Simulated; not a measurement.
System: antifluorite Na2S. Method: BLYP (PAW).

Numerical settings: plane-wave cutoff 520 eV, 10×10×10 k mesh, Fermi–Dirac smearing 0.01 eV, scalar-relativistic PAW data made under PBE.

Cell (relaxed at this level):

Space group Fm-3m (No. 225); a = b = c = 6.6244 Å, α = β = γ = 90.00°

```csv
atom,site,symmetry,x,y,z
Na,8c,-43m,0.2500,0.2500,0.2500
S,4a,m-3m,0.0000,0.0000,0.0000
```
(The calculation used a cell of 3 atoms; values per cell refer to that cell.)

Question: Predict the bulk modulus, band gap and pressure derivative B′ of the bulk modulus.

Answer: 
bulk modulus: 26.4 GPa
band gap: 2.46 eV (direct)
pressure derivative B′ of the bulk modulus: 4.3

It cost about 40 core-seconds (a rough figure) of CPU time.
